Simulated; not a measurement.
Output of an unnamed-code run (abridged):

```
WARN the atoms were moved onto the symmetric positions of the space group found under crystal.symmetry.tolerance 1.0e-5 (fractional …
WARN dft: RAYON_NUM_THREADS=1 ignored (pool sized by the plan → 1); use --threads N
Pseudopotentials: kind: paw
Pseudopotential: Mg, paw, valence charge 10
Pseudopotential: Sc, paw, valence charge 11
Crystal: 8 atoms, lattice volume = 170.174 Å³
Basis set: ecut = 420 eV, 3353 PW (Γ), exchange–correlation on 90×90×72 points (8 copies of the dense FFT grid, shifted against one another)
Bands: 50, of which v1, the nominal top of the filled ones, is band 41 counted from 1 (40 counted from 0)
Symmetry: 24 space group operations
Space group: P63/mmc (ITA 194), of the structure as read, at distance tolerance 5.5e-5 Å
k-points: 12 of 80
PAW frozen core: Mg, regenerated for the run's functional, and the local potential with it
PAW frozen core: Sc, regenerated for the run's functional, and the local potential with it
Initial density: superposition of atomic densities (chi_scale 0.1, normalization cell, long waves kept (reshape's long-wave potential 0.00 eV rms))
Initial wavefunctions: pseudopotential atomic-orbital guess
Eigensolver: davidson
Functional: x = pbesol(κ = 0.804, μ = 0.12345679012345678), c = pbesol(β = 0.046)
SCF iter   1: F=—  HF=-15695.693865 eV  |F-HF|=—  |Δ(HF+E_count)|=         —  Δρ=1.63e-2  dr2=1.05e0  ethr=3.10e-3  ⟨swp⟩=6.2  Hψ=2274  notcnv=0
all-band conjugate gradients solve this SCF's bands
preconditioner: auto → Kerker (q_TF=auto, 2.416 Å⁻¹)
SCF iter   2: F=—  HF=-15695.541226 eV  |F-HF|=—  |Δ(HF+E_count)|=   1.53e-1  Δρ=1.13e-2  dr2=5.40e-1  ethr=1.28e-3  ⟨swp⟩=2.0  Hψ=769  notcnv=0
SCF iter   3: F=—  HF=-15695.368157 eV  |F-HF|=—  |Δ(HF+E_count)|=   1.73e-1  Δρ=1.82e-3  dr2=9.69e-3  ethr=6.58e-4  ⟨swp⟩=2.2  Hψ=809  notcnv=0
SCF iter   4: F=—  HF=-15695.365724 eV  |F-HF|=—  |Δ(HF+E_count)|=   2.43e-3  Δρ=2.72e-4  dr2=8.63e-5  ethr=1.18e-5  ⟨swp⟩=2.0  Hψ=742  notcnv=0
SCF iter   5: F=—  HF=-15695.365588 eV  |F-HF|=—  |Δ(HF+E_count)|=   1.36e-4  Δρ=1.34e-4  dr2=1.44e-5  ethr=1.05e-7  ⟨swp⟩=2.0  Hψ=1114  notcnv=0
SCF iter   6: F=—  HF=-15695.365575 eV  |F-HF|=—  |Δ(HF+E_count)|=   1.30e-5  Δρ=4.08e-5  dr2=2.01e-6  ethr=1.75e-8  ⟨swp⟩=2.0  Hψ=1103  notcnv=0
SCF iter   7: F=-15695.365575 eV  HF=-15695.365575 eV  |F-HF|=2.59e-9  |Δ(HF+E_count)|=   4.42e-7  Δρ=6.28e-6  dr2=6.99e-8  ethr=1.22e-10  ⟨swp⟩=5.0  Hψ=2885  notcnv=0
SCF 1 converged in 7 iterations: F = -15695.365575 eV  dr2 = 6.99e-8
SCF converged after 7 iterations
Free energy (F): -15695.365575 eV
Harris-Foulkes:  -15695.365575 eV  (|F-HF|=2.59e-9)
Internal energy: -15695.151135 eV  (E = F + TS)
E sigma→0 (E₀):  -15695.258355 eV
Entropy (-TS):   -0.214439 eV (-26.805 meV/atom)
Fermi energy:    7.156504 eV
--- Per-component energies (eV) ---
  E_band       = -2397.000827
  E_kinetic    = 833.746233
  E_local      = -11680.197841  (includes V_loc(G=0)·N_el)
  E_nonlocal   = 1464.635693
  E_hartree    = 3996.915608
  E_xc         = -326.158733
  E_vxc        = -412.343109  (∫ρ·V_xc dr)
  E_paw        = -3672.114049  (= ΣΔE_a)
  E_vpaw       = -596.673245  (= ΣTr[D̂ρ^β])
  E_aug_tail   = -0.000802  (compensation charges beyond the density's cutoff)
  E_ewald      = -6312.588469
  E_core_change = 0.611224  (= ΣΔE_core)
  E_smearing   = -0.214439  (= −TS)
  E_closure    = -0.000000  (closes the sum)
  Σ components = -15695.365575   (vs F -15695.365575, Δ=0.00e0)
--- Forces (eV/Å), atoms counted from 1 ---
  atom   1  Mg     0.00000000     0.02122951     0.00000000
  atom   2  Mg     0.00000000    -0.02122951     0.00000000
  atom   3  Mg    -0.01838530     0.01061476     0.00000000
  atom   4  Mg     0.01838530    -0.01061476     0.00000000
  atom   5  Mg    -0.01838530    -0.01061476     0.00000000
  atom   6  Mg     0.01838530     0.01061476     0.00000000
  atom   7  Sc    -0.00000000    -0.00000000     0.00000000
  atom   8  Sc    -0.00000000     0.00000000     0.00000000
  max |Σ_I F_I| component: 1.16e-17 eV/Å
--- Stress (GPa, compression-positive) ---
        2.507995       0.000000       0.000000
        0.000000       2.507995       0.000000
        0.000000       0.000000       2.705396
  P = ⅓ Tr σ = 2.5738 GPa (25.738 kbar)
  The stress holds the Pulay correction. Without it, at fixed plane waves, as pw.x and ABINIT print it: P = 2.5689 GPa
--- Band table (eV; the first three rows and the last of 12) ---
  k-point 0: bands = ["-67.7988", "-67.7960", "-67.7960", "-67.7955", "-67.7944", "-67.7944", "-42.2651", "-42.2642", "-34.7739", "-34.7665", "-34.7565", "-34.7509", "-34.7509", "-34.7464", "-34.7464", "-34.7452", "-34.7452", "-34.7318", "-34.7318", [...]
  k-point 1: bands = ["-67.7985", "-67.7959", "-67.7959", "-67.7958", "-67.7946", "-67.7946", "-42.2650", "-42.2642", "-34.7736", "-34.7682", "-34.7524", "-34.7513", "-34.7513", "-34.7501", "-34.7501", "-34.7420", "-34.7420", "-34.7329", "-34.7329", [...]
  k-point 2: bands = ["-67.7976", "-67.7966", "-67.7955", "-67.7955", "-67.7950", "-67.7950", "-42.2648", "-42.2645", "-34.7725", "-34.7707", "-34.7524", "-34.7524", "-34.7522", "-34.7522", "-34.7436", "-34.7398", "-34.7398", "-34.7372", "-34.7372", [...]
  k-point 11: bands = ["-67.7969", "-67.7962", "-67.7961", "-67.7956", "-67.7952", "-67.7950", "-42.2647", "-42.2646", "-34.7644", "-34.7632", "-34.7565", "-34.7559", "-34.7489", "-34.7486", "-34.7450", "-34.7425", "-34.7412", "-34.7408", [...]
```

The structure:

```xyz
8
Lattice="6.2763 0.0000 0.0000 -3.1382 5.4355 0.0000 0.0000 0.0000 4.9883" Properties=species:S:1:pos:R:3 pbc="T T T"
Mg     0.0000     1.8113     1.2471
Mg     3.1382     3.6241     3.7412
Mg     4.7077     0.9057     3.7412
Mg    -1.5695     4.5298     1.2471
Mg     1.5695     4.5298     1.2471
Mg     1.5686     0.9057     3.7412
Sc     3.1382     1.8118     1.2471
Sc     0.0000     3.6236     3.7412
```

What input produced this log?

Other spellings and defaults could give the same log, and not every line can be read from it. The input that was run (DFT, PBEsol, plane waves, PAW files made with PBE):

Unnamed-code input:
```yaml
# Mg3Sc
crystal:
  lattice:
    - [6.276330, 0.000000, 0.000000]
    - [-3.138165, 5.435462, 0.000000]
    - [0.000000, 0.000000, 4.988280]
  atoms:
    - { symbol: Mg, position: [0.166620, 0.333240, 0.250000] }
    - { symbol: Mg, position: [0.833380, 0.666760, 0.750000] }
    - { symbol: Mg, position: [0.833380, 0.166620, 0.750000] }
    - { symbol: Mg, position: [0.166620, 0.833380, 0.250000] }
    - { symbol: Mg, position: [0.666760, 0.833380, 0.250000] }
    - { symbol: Mg, position: [0.333240, 0.166620, 0.750000] }
    - { symbol: Sc, position: [0.666667, 0.333333, 0.250000] }
    - { symbol: Sc, position: [0.333333, 0.666667, 0.750000] }
basis:
  ecutwfc: 420.0 eV
kpoints:
  mp_grid: { grid: [4, 4, 5] }
hamiltonian:
  xc: pbesol
  pseudopotentials: { paw: { folder: ./paw }, kind: paw }
scf:
  occupations: { method: fermi_dirac, width: 0.1 eV }
output:
  forces: true
  eigenvalues: true
  stress: true
```

The starting cell comes from a database of computed structures (which also holds hypothetical and non-ambient phases and stackings), without a prior relaxation at this level. Its lattice was rescaled by a random factor within 2.5 % of one. The unnamed code's pressure includes its estimate of the finite-basis (Pulay) stress.

The unnamed code is a program for electronic structure.
